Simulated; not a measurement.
The parent structure is GaSe in the beta-GaS type structure (space group P6_3/mmc, No. 194; a = 3.7536 Å, c = 16.1179 Å; layered, stacked along the Cartesian z axis). Axes: x lies along a and z along c of the hexagonal cell.

All numbers come from r2SCAN+rVV10 (PAW; 500 eV plane waves; without spin-orbit coupling).

Base values:

| Property | Value |
|---|---|
| Electron mass | 0.15 mₑ along c, 0.14 mₑ across (at Γ) |

It is then changed as follows: biaxial strain +4.59 %, plane normal [001], relaxed out of plane (Cartesian); in-plane vectors clamped, the third vector and the atoms free.

Task: What happens to the electron mass?

Result: The electron mass becomes 0.069 mₑ out of plane, 0.12 mₑ in plane (at Γ) (base: 0.15 mₑ along c, 0.14 mₑ across (at Γ)).

Task: What does the calculation give for the out-of-plane strain after the change?

Result: The out-of-plane strain comes out as -2.67 %.

Task: Estimate the effect on the in-plane stress.

Result: The mean in-plane stress (compression positive) amounts to -4.7 GPa.

The levels and masses belong to the bands next to the band gap. Masses are band curvatures over ±0.01 Å⁻¹ around the edge. Stability against distortions was not tested.
